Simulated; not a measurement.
System: W vacancy in WN (P-6m2) (neutral cell). Method: PBE, PAW (plane waves to 420 eV).

Settings: 54 host sites, the relaxed PBE lattice, a 2×2×2 k-point mesh shifted by half a step along c, smearing 0.10 eV, spin-restricted, no image-charge correction. Static, classical nuclei. Spin-orbit coupling is left out. The host's phase is taken as given; its stability against other phases was not computed. Forms of the defect that were not tried may lie lower.

Barriers: single points on a 4×4×3 k-point mesh shifted by half a step along c at the bands' geometries (they differ from the bands' own by up to 0.24 eV, and are uncertain by about as much).

Relaxed starting cell (atoms counted from 1):

```
CELL_PARAMETERS angstrom
      8.60062     0.00000     0.00000
     -4.30031     7.44836     0.00000
      0.00000     0.00000     8.71803
ATOMIC_POSITIONS crystal
  W  0.00009 0.00055 0.49049
  W  0.00010 0.00058 0.84378
  W  0.99873 0.33186 0.16704
  W  0.99950 0.33308 0.50018
  W  0.99948 0.33305 0.83399
  W  0.99873 0.66775 0.16720
  W  0.99949 0.66748 0.50028
  W  0.99950 0.66746 0.83408
  W  0.33275 0.00188 0.16712
  W  0.33316 0.00109 0.50018
  W  0.33315 0.00112 0.83401
  W  0.33272 0.33190 0.16707
  W  0.33313 0.33308 0.50021
  W  0.33316 0.33308 0.83405
  W  0.33334 0.66719 0.16717
  W  0.33337 0.66716 0.49769
  W  0.33342 0.66728 0.83669
  W  0.66853 0.00185 0.16720
  W  0.66757 0.00111 0.50032
  W  0.66755 0.00111 0.83411
  W  0.66673 0.33385 0.16721
  W  0.66669 0.33387 0.50162
  W  0.66672 0.33389 0.83276
  W  0.66865 0.66783 0.16714
  W  0.66755 0.66743 0.50018
  W  0.66760 0.66749 0.83402
  N  0.22467 0.11290 0.99593
  N  0.22470 0.11292 0.33841
  N  0.22223 0.11164 0.66716
  N  0.22137 0.44320 0.00391
  N  0.22136 0.44311 0.33001
  N  0.22239 0.44523 0.66699
  N  0.22136 0.77926 0.00414
  N  0.22138 0.77925 0.33024
  N  0.22246 0.77818 0.66715
  N  0.55664 0.11373 0.99722
  N  0.55665 0.11371 0.33682
  N  0.55527 0.11095 0.66701
  N  0.55665 0.44399 0.99740
  N  0.55662 0.44395 0.33697
  N  0.55529 0.44536 0.66719
  N  0.55747 0.77930 0.00420
  N  0.55743 0.77921 0.33027
  N  0.55533 0.77816 0.66722
  N  0.88778 0.11287 0.99591
  N  0.88776 0.11288 0.33844
  N  0.88901 0.11158 0.66718
  N  0.88691 0.44397 0.99745
  N  0.88691 0.44395 0.33713
  N  0.88958 0.44533 0.66731
  N  0.88786 0.77597 0.99583
  N  0.88782 0.77597 0.33829
  N  0.88903 0.77848 0.66700
```

End state 1 differs by these moves (Å; atoms that move under 0.08 Å are left out):

```tsv
atom	element	Δx	Δy	Δz
1	W	-0.01	0.00	0.09
2	W	-0.01	0.00	-0.08
3	W	1.42	-2.46	0.00
4	W	0.00	0.01	-0.08
5	W	0.00	0.01	0.09
```

Problem. Give the forward and backward barriers to end state 1 at the level PBE, PAW.

Solution. forward 2.90 eV, backward 2.90 eV; at the saddle point atom 3 has neighbours 2 N at 1.93 Å. The saddle point's order was not checked, and it lies on a symmetry element of the cell, where a band can be held.
